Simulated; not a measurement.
**Response to strain in BeSe**

Base system: BeSe in the zinc blende structure (space group F-43m, No. 216; a = 5.082 Å). Axes: x, y, z lie along the cube axes.

Strains are applied to the cell and any free atomic positions relax.

Method: Kohn–Sham DFT with the LDA functional, run with PAW and 420 eV plane waves, no spin-orbit coupling.

Candidates:
(a) uniaxial strain ε_zz = +2.00 %
(b) uniaxial strain ε_zz = −3.00 %
(c) uniaxial strain ε_zz = −2.50 %
(d) uniaxial strain ε_zz = −1.00 %
(e) uniaxial strain ε_zz = +1.50 %

Notes on the quantities. energy relative to the base: free energy F.

### Question
Order them by energy relative to the base, lowest first.

### Answer
(d) uniaxial strain ε_zz = −1.00 % (+0.7 meV/atom), (e) uniaxial strain ε_zz = +1.50 % (+1.6 meV/atom), (a) uniaxial strain ε_zz = +2.00 % (+2.8 meV/atom), (c) uniaxial strain ε_zz = −2.50 % (+4.5 meV/atom), (b) uniaxial strain ε_zz = −3.00 % (+6.5 meV/atom)

Whether these cells are dynamically stable was not tested.
